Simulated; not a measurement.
A stack in vacuum: 3 layers of arsenene, started at parallel, no shift (facing atoms over hollows or bridges; arsenene a predicted or substrate-bound sheet, here free).

Values marked by level come from PBE+D3(BJ) (plane waves to 420 eV, PAW); PBE+D3(BJ) with spin-orbit coupling (plane waves to 420 eV, PAW). Geometries and values that name no level are of the first. Values not marked SOC have no spin–orbit coupling; PBE gaps are too small against experiment. The in-plane cell is held fixed at a = 3.57 Å, and only the atoms are relaxed. Its k-point mesh 9×9×1, Fermi–Dirac width 0.01 eV; band edges between the sampled points can make the gap smaller. A dipole correction is on.

**Question.** Predict its spacing and gap.

**Answer.** 
```
Item                                                                                                          Result
---------------------------------------------------------------------  ---------------------------------------------
gap between facing atomic planes                                                                        2.97, 2.97 Å
step of the vacuum level across the stack (top less bottom)                                                  0.00 eV
PBE gap over the mesh and listed points off it                         0.13 eV, indirect (lowest direct gap 1.14 eV)
valence and conduction edges under the vacuum level of the lower face                               4.45 and 4.32 eV
PBE+SOC gap at the same geometry                                                                             0.12 eV
```
